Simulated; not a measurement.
Start from FeCo in the CsCl type structure (space group Pm-3m, No. 221; a = 2.845 Å; ferromagnetic).

All numbers come from PBE, PAW, 420 eV (no spin-orbit coupling), earlier PAW set.

One change was made to it. Results:

```
quantity                                base         after
-----------------------------  -------------  ------------
largest site moment                  2.81 μB       0.00 μB
magnetic state                 ferromagnetic  non-magnetic
shortest interatomic distance        2.464 Å       2.470 Å
```

Problem. Which change produced these results?
(A) Fe → P
(B) Fe → Al
(C) Co → Al

Solution. B, Fe → Al. For comparison, the shortest interatomic distance in the other runs: Co → Al gives 2.489 Å; Fe → P gives 2.429 Å.

The magnetic state is the one reached from the starting moments; the real material's order can differ, and small cells can't hold many antiferromagnetic ones. Stability against distortions was not tested. As relaxed here, CoP is a hypothetical phase, not in the database extracts checked. Seeded moments were not kept for Fe → Al and Fe → P. Spin-polarised in the final run: base and AlFe; the other runs are not.
